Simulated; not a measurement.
# Li, element substitutions

Consider Li (space group R-3m, No. 166; a = 3.062 Å, c = 22.411 Å (hexagonal axes)).

Each row replaces one element on all its sites; cell and atoms are relaxed.

Calculations: DFT with PBEsol, PAW potentials and a 420 eV plane-wave cutoff, scalar-relativistic without spin-orbit coupling.

| variant | density |
|---|---|
| base | 0.57 g/cm³ |
| Li → Cs | 2.02 g/cm³ |
| Li → K | … |
| Li → Na | 1.05 g/cm³ |

Question: What belongs in the blank?

Answer: 
- Li → K, density: 0.91 g/cm³

No phonon test of stability was made. As relaxed here, Cs is a hypothetical phase, not in the database extracts checked. Na is known to form this samarium-type stacking at low temperature, beside other phases. For K in this form, whether it has been made was not checked. All final runs are without spin polarisation. This is not the structure that Li has at room temperature and ambient pressure. This is not the structure that K has at room temperature and ambient pressure.
